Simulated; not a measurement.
Total g(r) from a molecular-dynamics run [in the run: Γ point only, which a denser mesh shifts by -0.3 GPa in pressure and 0.04 eV/Å in forces]. Method: PBE (plane waves, PAW).

```
r (Å) | g(r)
     1.02 |  0.00
     1.14 |  0.00
     1.26 |  0.00
     1.38 |  0.00
     1.50 |  0.00
     1.62 |  0.00
     1.74 |  0.01
     1.86 | ############################## 8.17
     1.98 | ## 0.55
     2.10 |  0.00
     2.22 |  0.00
     2.34 |  0.00
     2.46 |  0.00
     2.58 |  0.00
     2.70 |  0.00
     2.82 |  0.00
     2.94 | ## 0.45
     3.06 | ########################### 7.34
     3.18 | #### 1.07
     3.30 |  0.00
     3.42 |  0.08
     3.54 | ########### 3.10
     3.66 | ########### 3.04
     3.78 |  0.07
     3.90 |  0.00
     4.02 |  0.00
     4.14 |  0.01
     4.26 | ### 0.79
```

Which system gave this curve?
A) GaSi15, liquid, 2400 K
B) SiC (zinc blende; 3C polytype), crystal, 311 K, 7.1 GPa
C) W (bcc), crystal, 310 K, 7.5 GPa
D) GaSi15, liquid, 1409 K (no melting point cited, so perhaps supercooled)

B, SiC (zinc blende; 3C polytype), crystal, 311 K, 7.1 GPa
